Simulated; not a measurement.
Start of a relaxation of WSe2 on TiS2 (TiS2 octahedral (1T); WSe2 trigonal-prismatic (1H); layers strained to one cell):

```xyz
6
Lattice="3.3720 0.0000 0.0000 -1.6860 2.9202 0.0000 0.0000 0.0000 27.3200" Properties=species:S:1:pos:R:3 pbc="T T T"
S      1.6860     0.9734     9.0000
Ti     0.0000     0.0000    10.4300
S      0.0000     1.9468    11.8600
Se     0.0000     1.9468    14.9600
W      0.0000     0.0000    16.6400
Se     0.0000     1.9468    18.3200
```

Level of theory: PBE (plane waves to 420 eV, PAW). No spin–orbit coupling; the runs are not spin-polarised. Its k-point mesh 15×15×1, Fermi–Dirac width 0.05 eV. A dipole correction is on.

Without a dispersion term the force test is met over a range of spacings. Held fixed: the whole cell; free forces relaxed under 0.012 eV/Å.

### Question
What does it relax into, and how much energy is released?

### Answer
The energy falls by 0.153 eV, and the end has space group P3m1, which the start had and the run cannot lower; the largest move of an atom within the cell is 0.649 Å (Se4).

```xyz
6
Lattice="3.3720 0.0000 0.0000 -1.6860 2.9202 0.0000 0.0000 0.0000 27.3200" Properties=species:S:1:pos:R:3 pbc="T T T"
S      1.6860     0.9734     8.3637
Ti     0.0000     0.0000     9.7996
S      0.0000     1.9468    11.2396
Se     0.0000     1.9468    15.6087
W      0.0000     0.0000    17.2692
Se     0.0000     1.9468    18.9291
```
